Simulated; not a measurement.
Worked example: self-consistent single point of NaCl (Fm-3m, 2 atoms in the cell) in the unnamed code.

Method: HSE06, PAW files made with PBE (plane waves; the unnamed code).

```
NaCl
1.0
    0.00000     2.75076     2.75076
    2.75076     0.00000     2.75076
    2.75076     2.75076     0.00000
Na Cl
1 1
Direct
  0.00000   0.00000   0.00000
  0.50000   0.50000   0.50000
```

Reference input (self-consistent single point, DFT, PBE0, plane waves, PAW files made with PBE): basis.ecutwfc = 420 eV; kpoints.mp_grid.grid = 6 6 6; hamiltonian.xc = pbe0; hamiltonian.pseudopotentials = {kind: paw} (the program's default PAW files); scf.occupations.method = fermi_dirac; scf.occupations.width = 0.01 eV. This run's input differs from it in these lines:

Unnamed-code input:
```diff
@@ -14,3 +14,3 @@
 hamiltonian:
-  xc: pbe0
+  xc: hse06
   pseudopotentials:
```

The program printed (abridged):

```
   [... inner SCF lines left out ...]
SCF 1 stopped early in 4 iterations: F = -2569.513774 eV  dr2 = 7.03e-4
Functional: x = pbe(κ = 0.804, μ = 0.2195149727645171) + 0.25 (exact − pbe) at short range (hse, ω = 0.20786987370883472 Å⁻¹), c = pbe(β = 0.06672455060314922); HSE06 as pw.x's `hse` composes it (authors' and Libxc's form: `xc: wpbeh`)
Exchange kernel: α = 0.2500, screened, ω = 0.2079 Å⁻¹, Wigner–Seitz truncation, v(0) = 1046.4884 eV·Å³, q-mesh 6×6×6, nearest image of the exchange supercell L = 23.34 Å, pair-density grid 15×15×15, without the augmentation charges, whose exchange [...]
SCF 2 stopped early in 5 iterations: F = -2570.475681 eV  dr2 = 7.01e-7
hybrid outer 1: dexx = +1.790e-3 eV, tail = 1.40e-5 eV
Exchange kernel: α = 0.2500, screened, ω = 0.2079 Å⁻¹, Wigner–Seitz truncation, v(0) = 1046.4884 eV·Å³, q-mesh 6×6×6, nearest image of the exchange supercell L = 23.34 Å, pair-density grid 15×15×15, without the augmentation charges, whose exchange [...]
SCF 3 converged in 3 iterations: F = -2570.475631 eV  dr2 = 7.57e-9
hybrid outer 2: dexx = +6.857e-8 eV, tail = 1.67e-8 eV, Δε = 2.43e-3 eV (about 1.63e-4 eV left of the loop's levels)
hybrid SCF converged: 2 outer / 8 inner (+4 warm-up), last move |dexx| = 6.86e-8 eV, tail = 1.67e-8 eV
Stability not checked (fock_operator)
Free energy (F): -2570.475631 eV
Frozen-core exchange: fock
Internal energy: -2570.475631 eV  (E = F + TS)
E sigma→0 (E₀):  -2570.475631 eV
Fermi energy:    4.048285 eV
--- Forces (eV/Å), atoms counted from 1 ---
  atom   1  Na     0.00000000    -0.00000000    -0.00000000
  atom   2  Cl     0.00000000     0.00000000    -0.00000000
--- Stress (GPa, compression-positive) ---
        2.470794      -0.000000       0.000000
       -0.000000       2.470794      -0.000000
       -0.000000       0.000000       2.470794
  P = ⅓ Tr σ = 2.4708 GPa (24.708 kbar)
  The stress holds the Pulay correction. Without it, at fixed plane waves, as pw.x and ABINIT print it: P = 2.4594 GPa
```

The run converged, with 12 iterations in all over 3 SCF loops. Against the reference run the pressure hardly changes (2.39 to 2.47 GPa) and the gap on the mesh goes from 7.527 to 6.806 eV.

The starting cell comes from a database of computed structures (which also holds hypothetical and non-ambient phases and stackings), without a prior relaxation at this level. Its lattice was rescaled by a random factor within 2.5 % of one. The unnamed code's pressure includes its estimate of the finite-basis (Pulay) stress.
